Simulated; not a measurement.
# A computed series for SnSe2: response to strain

Take SnSe₂ in the CdI2 type structure (space group P-3m1, No. 164; a = 3.840 Å, c = 6.007 Å; layered, stacked along the Cartesian z axis) as the base. Axes: x lies along a and z along c of the hexagonal cell.

Strains are applied to the cell and any free atomic positions relax.

The values are results of plane-wave PAW DFT at the PBE-D3(BJ) level (unnamed code 420 eV), spin-orbit coupling left out, not measurements.

Notes on the quantities. energy relative to the base: free energy F.

| uniaxial strain ε_xx (%) | energy relative to the base (meV/atom) |
|---|---|
| -3 | 7.9 |
| -2.5 | 5.4 |
| -2 | 3.4 |
| -1.5 | 1.9 |
| -1 | 0.8 |
| -0.5 | ? |
| 0 | 0.0 |

Fit ΔE = Aε² + Bε³ (ε in %) to the rows shown and predict the withheld row.

Least squares on the printed values gives A = 0.796 and B = -0.027 meV/atom (largest residual 0.0 meV/atom); this predicts 0.2 meV/atom, and the run gives 0.2 meV/atom, in agreement.

No phonon test of stability was made.
